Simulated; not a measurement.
**Lattice constant a of insulating or semiconducting compounds of the cubic perovskite structure type: r2SCAN against PBEsol**

unnamed code (plane waves, PAW); cells keep the symmetry of their structure type. The program is a plane-wave DFT code; potentials: the later of its two PAW sets. Static lattice, each level relaxed to under 0.1 GPa.

Here x stands for PBEsol a and y for r2SCAN less PBEsol.

```
solid    PBEsol a (Å)  r2SCAN less PBEsol (Å)
-------  ------------  ----------------------
SrTiO3          3.891                       ?
KTaO3           3.985                   0.005
KMgF3           3.991                  -0.011
KZnF3           4.052                  -0.006
BaHfO3          4.158                   0.020
BaZrO3          4.181                   0.024
CsPbBr3         5.866                   0.068
```

Using a straight line, estimate the missing y at x = 3.891 from the other rows, showing the fit.

With u = x - 4.4, the rows have u = -0.4150, -0.4090, -0.3480, -0.2420, -0.2190, 1.4660. Means: u -0.027833, y 0.0167. About the means, the sum of products is 0.096887 and the sum of squares of u is 2.7116; the slope is their ratio. Least squares gives y = 0.0177 + 0.03573·u. Residuals (row less fit): 0.0021, -0.0141, -0.0113, 0.0109, 0.0141, -0.0021; standard error 0.0128 (degrees of freedom: 4). The slope is 0.0357 with a standard error of 0.0078. At the withheld row, u = -0.5090, so y = 0.0177 + 0.03573 × (-0.5090) = -0.0005 Å. The calculation gives 0.016 Å, 0.0165 Å above the prediction (20.9 % of the range of y in the table). The row lies outside the fitted rows, so this is an extrapolation. From the scatter of the fitted rows alone, a prediction at this place has a standard error of 0.0143 Å, so the miss is 1.2 times that.

SrTiO3 is here the ideal cubic form; the compound distorts at low or room temperature. CsPbBr3 is here the ideal cubic form; the compound distorts at low or room temperature. The rows are a random draw from the solids of this series computed here; series whose standard error about the line passes 12 to 30 % of the range of y, or with no trend, aren't shown in this form.
